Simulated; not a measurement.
Consider the energy of the reaction as written. Reaction: cell B → cell A + 1/2 O2 (gas). Negative: the products are lower in energy.

Cell A: a periodic cell of ZnInGaO4 (R3m) with one oxygen vacancy, composition Zn12In12Ga12O47, 39.0 Å² in cross-section and 26.1 Å long, its in-plane vectors held at the host's; spin state with PBE: run without spin, k-point mesh 4×4×1.
```xyz
83
Lattice="6.7128 0.0000 0.0006 -3.3564 5.8134 -0.0005 0.0024 -0.0009 26.0956" Properties=species:S:1:pos:R:3 pbc="T T T"
Zn    -0.0048     0.0037     5.7725
Zn     1.6815     0.9735    14.4102
Zn    -0.0006     1.9405    23.1118
In    -0.0036     0.0033     0.0877
In     1.6796     0.9719     8.7565
In    -0.0002     1.9394    17.4797
Ga     1.6701     0.9696     3.1525
Ga     0.0001     1.9382    11.8388
Ga    -0.0005     0.0022    20.5446
O      1.6748     0.9722     1.1816
O     -0.0039     0.0033     3.1864
O      1.6557     0.9615     5.1757
O      1.6783     0.9711    16.3989
O     -0.0003     1.9254     9.8338
O      1.6792     0.9714    11.8258
O      0.0007     1.9418    13.8222
O     -0.0008     1.9413    25.1163
O     -0.0003     0.0022    18.5604
O     -0.0004     1.9399    20.5609
O     -0.0007     0.0022    22.5454
Zn    -1.6755     2.9144     5.6983
Zn    -0.0004     3.8778    14.4148
Zn    -1.6788     4.8469    23.1115
In    -1.6822     2.9096     0.0852
In    -0.0007     3.8779     8.7725
In    -1.6786     4.8468    17.4805
Ga    -0.0032     3.8789     3.1497
Ga    -1.6800     4.8478    11.8394
Ga    -1.6786     2.9088    20.5436
O     -1.6718     2.9146     7.6917
O     -0.0035     3.8787     1.1874
O     -1.6888     2.9062     3.2018
O     -0.0024     3.8789     5.1392
O     -0.0002     3.8778    16.4007
O     -1.6921     4.8544     9.8329
O     -0.0005     3.8780    11.8095
O     -1.6771     4.8461    13.8222
O     -1.6780     4.8463    25.1159
O     -1.6784     2.9085    18.5602
O     -1.6788     4.8467    20.5607
O     -1.6786     2.9090    22.5442
Zn     3.3520    -0.0034     5.7001
Zn     5.0315     0.9725    14.4090
Zn     3.3556     1.9403    23.1109
In     3.3529     0.0042     0.0864
In     5.0386     0.9684     8.7454
In     3.3564     1.9399    17.4799
Ga     5.0345     0.9700     3.1527
Ga     3.3576     1.9393    11.8211
Ga     3.3559     0.0021    20.5442
O      3.3538    -0.0064     7.6928
O      5.0308     0.9726     1.1820
O      3.3524     0.0115     3.2012
O      5.0484     0.9620     5.1755
O      5.0344     0.9710    16.3986
O      3.3600     1.9383     9.8281
O      5.0350     0.9705    11.8305
O      3.3564     1.9399    13.8170
O      3.3554     1.9401    25.1147
O      3.3560     0.0024    18.5607
O      3.3560     1.9400    20.5614
O      3.3559     0.0020    22.5448
Zn     1.6693     2.9130     5.7008
Zn     3.3562     3.8736    14.4103
Zn     1.6771     4.8466    23.1122
In     1.6756     2.9095     0.0863
In     3.3562     3.8766     8.7542
In     1.6784     4.8468    17.4803
Ga     3.3527     3.8835     3.1524
Ga     1.6797     4.8472    11.8387
Ga     1.6777     2.9089    20.5436
O      1.6708     2.9124     7.6940
O      3.3532     3.8784     1.1817
O      1.6820     2.9057     3.2008
O      3.3526     3.9005     5.1760
O      3.3566     3.8777    16.3991
O      1.6906     4.8540     9.8335
O      3.3565     3.8768    11.8264
O      1.6769     4.8449    13.8223
O      1.6763     4.8461    25.1167
O      1.6779     2.9088    18.5604
O      1.6779     4.8468    20.5604
O      1.6776     2.9092    22.5444
```

Cell B: the defect-free cell of ZnInGaO4 (R3m, an ordered model with Zn and Ga in separate layers; in the real crystal they mix on shared sites), composition Zn12In12Ga12O48, 6.14 g/cm³, with a, b and their angle held at the relaxed host's; spin state with PBE: run without spin, k-point mesh 4×4×1.
```
CELL_PARAMETERS angstrom
      6.71276     0.00000     0.00000
     -3.35638     5.81342     0.00000
      0.00000     0.00000    26.10797
ATOMIC_POSITIONS crystal
  Zn 0.00000 0.00000 0.21872
  Zn 0.33333 0.16667 0.55206
  Zn 0.16667 0.33333 0.88539
  In 0.00000 0.00000 0.00305
  In 0.33333 0.16667 0.33638
  In 0.16667 0.33333 0.66971
  Ga 0.33333 0.16667 0.12036
  Ga 0.16667 0.33333 0.45370
  Ga 0.00000 0.00000 0.78703
  O  0.00000 0.00000 0.29528
  O  0.33333 0.16667 0.04458
  O  0.00000 0.00000 0.12112
  O  0.33333 0.16667 0.19688
  O  0.33333 0.16667 0.62862
  O  0.16667 0.33333 0.37791
  O  0.33333 0.16667 0.45445
  O  0.16667 0.33333 0.53022
  O  0.16667 0.33333 0.96195
  O  0.00000 0.00000 0.71125
  O  0.16667 0.33333 0.78779
  O  0.00000 0.00000 0.86355
  Zn 0.00000 0.50000 0.21872
  Zn 0.33333 0.66667 0.55206
  Zn 0.16667 0.83333 0.88539
  In 0.00000 0.50000 0.00305
  In 0.33333 0.66667 0.33638
  In 0.16667 0.83333 0.66971
  Ga 0.33333 0.66667 0.12036
  Ga 0.16667 0.83333 0.45370
  Ga 0.00000 0.50000 0.78703
  O  0.00000 0.50000 0.29528
  O  0.33333 0.66667 0.04458
  O  0.00000 0.50000 0.12112
  O  0.33333 0.66667 0.19688
  O  0.33333 0.66667 0.62862
  O  0.16667 0.83333 0.37791
  O  0.33333 0.66667 0.45445
  O  0.16667 0.83333 0.53022
  O  0.16667 0.83333 0.96195
  O  0.00000 0.50000 0.71125
  O  0.16667 0.83333 0.78779
  O  0.00000 0.50000 0.86355
  Zn 0.50000 0.00000 0.21872
  Zn 0.83333 0.16667 0.55206
  Zn 0.66667 0.33333 0.88539
  In 0.50000 0.00000 0.00305
  In 0.83333 0.16667 0.33638
  In 0.66667 0.33333 0.66971
  Ga 0.83333 0.16667 0.12036
  Ga 0.66667 0.33333 0.45370
  Ga 0.50000 0.00000 0.78703
  O  0.50000 0.00000 0.29528
  O  0.83333 0.16667 0.04458
  O  0.50000 0.00000 0.12112
  O  0.83333 0.16667 0.19688
  O  0.83333 0.16667 0.62862
  O  0.66667 0.33333 0.37791
  O  0.83333 0.16667 0.45445
  O  0.66667 0.33333 0.53022
  O  0.66667 0.33333 0.96195
  O  0.50000 0.00000 0.71125
  O  0.66667 0.33333 0.78779
  O  0.50000 0.00000 0.86355
  Zn 0.50000 0.50000 0.21872
  Zn 0.83333 0.66667 0.55206
  Zn 0.66667 0.83333 0.88539
  In 0.50000 0.50000 0.00305
  In 0.83333 0.66667 0.33638
  In 0.66667 0.83333 0.66971
  Ga 0.83333 0.66667 0.12036
  Ga 0.66667 0.83333 0.45370
  Ga 0.50000 0.50000 0.78703
  O  0.50000 0.50000 0.29528
  O  0.83333 0.66667 0.04458
  O  0.50000 0.50000 0.12112
  O  0.83333 0.66667 0.19688
  O  0.83333 0.66667 0.62862
  O  0.66667 0.83333 0.37791
  O  0.83333 0.66667 0.45445
  O  0.66667 0.83333 0.53022
  O  0.66667 0.83333 0.96195
  O  0.50000 0.50000 0.71125
  O  0.66667 0.83333 0.78779
  O  0.50000 0.50000 0.86355
```

Reference: an isolated O2 molecule (triplet) in a box of 11 × 11 × 13 Å.

Plane-wave PAW calculations with the program, its default PAW set, cutoff 420 eV, 500 eV for r2SCAN. The structures are at rest with PBE, within the held lattices; other levels are single points on them. HSE06 runs on coarser k-point meshes, mended by the PBE difference between the two meshes. Neutral cells; Fermi-Dirac smearing of at most 0.05 eV in the solids, energies taken to zero width. The lattices are those relaxed with PBE or held as stated, so at other levels the solids can be strained, which adds to the spread. Larger cells are relaxed from a start prepared with the learned potential CHGNet, on a coarser mesh till forces fall under 0.03 eV/Å, which some starts already meet. A dispersion term (D3(BJ), or D4 for r2SCAN) was computed beside these levels and is taken off wherever the name lacks it. No zero-point or thermal terms. Cells are local rest points, mostly with their start's symmetry. Spin-orbit coupling is left out. No correction for cell size. Cell B has symmetry R3m within 0.02 Å and got no random move, so less symmetric positions, which may lie lower, weren't tried.

Give the value at the level r2SCAN.

4.66 eV, for cell B → cell A + 1/2 O2 (gas).

List the value at the remaining levels and say how far they part.


| Functional | value (eV) | less r2SCAN |
|---|---|---|
| PBE | 3.95 | -0.71 |
| HSE06 | 4.48 | -0.18 |

The levels shown span 0.71 eV, from PBE (3.95) to r2SCAN (4.66).
